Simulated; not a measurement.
Start of a relaxation of (CuBr)7/(CuI)7 zinc blende (110) superlattice on InP:

```xyz
28
Lattice="4.2148 0.0000 0.0000 0.0000 5.9557 0.0000 0.0000 0.0000 29.0825" Properties=species:S:1:pos:R:3 pbc="T T T"
Cu     0.0000     0.0000     0.0000
Br     2.1074     1.4889     0.0000
Cu     2.1074     2.9779     1.9751
Br     0.0000     4.4668     1.9751
Cu     0.0000     0.0000     3.9503
Br     2.1074     1.4889     3.9503
Cu     2.1074     2.9779     5.9254
Br     0.0000     4.4668     5.9254
Cu     0.0000     0.0000     7.9005
Br     2.1074     1.4889     7.9005
Cu     2.1074     2.9779     9.8757
Br     0.0000     4.4668     9.8757
Cu     0.0000     0.0000    11.8508
Br     2.1074     1.4889    11.8508
Cu     2.1074     2.9779    13.9281
I      0.0000     4.4668    13.9281
Cu     0.0000     0.0000    16.1076
I      2.1074     1.4889    16.1076
Cu     2.1074     2.9779    18.2871
I      0.0000     4.4668    18.2871
Cu     0.0000     0.0000    20.4666
I      2.1074     1.4889    20.4666
Cu     2.1074     2.9779    22.6461
I      0.0000     4.4668    22.6461
Cu     0.0000     0.0000    24.8257
I      2.1074     1.4889    24.8257
Cu     2.1074     2.9779    27.0052
I      0.0000     4.4668    27.0052
```

All values below come from PBE (plane waves to 420 eV, PAW). Scalar-relativistic, without spin–orbit coupling. Its k-point mesh 6×4×1, Fermi–Dirac width 0.01 eV.

Held fixed: cell quantities a, b, angles; free forces relaxed under 0.02 eV/Å.

Question: What does it relax into, and how much energy is released?

Answer: The energy falls by 0.074 eV, and the end has space group Pmm2, which the start had and the run cannot lower.

```xyz
28
Lattice="4.2148 0.0000 0.0000 0.0000 5.9557 0.0000 0.0000 0.0000 28.9358" Properties=species:S:1:pos:R:3 pbc="T T T"
Cu     0.0000     0.0946     0.0357
Br     2.1074     1.4857     0.0668
Cu     2.1074     3.1015     1.9995
Br     0.0000     4.4765     2.0161
Cu     0.0000     0.1256     3.9585
Br     2.1074     1.4987     3.9486
Cu     2.1074     3.0967     5.8955
Br     0.0000     4.4730     5.8955
Cu     0.0000     0.1256     7.8325
Br     2.1074     1.4987     7.8424
Cu     2.1074     3.1015     9.7915
Br     0.0000     4.4765     9.7749
Cu     0.0000     0.0946    11.7553
Br     2.1074     1.4857    11.7242
Cu     2.1074     2.9043    13.8102
I      0.0000     4.4445    13.8007
Cu     0.0000    -0.0923    15.9995
I      2.1074     1.4522    15.9816
Cu     2.1074     2.8852    18.1727
I      0.0000     4.4256    18.1797
Cu     0.0000    -0.0887    20.3634
I      2.1074     1.4500    20.3634
Cu     2.1074     2.8852    22.5542
I      0.0000     4.4256    22.5472
Cu     0.0000    -0.0923    24.7274
I      2.1074     1.4522    24.7453
Cu     2.1074     2.9043    26.9167
I      0.0000     4.4445    26.9262
```
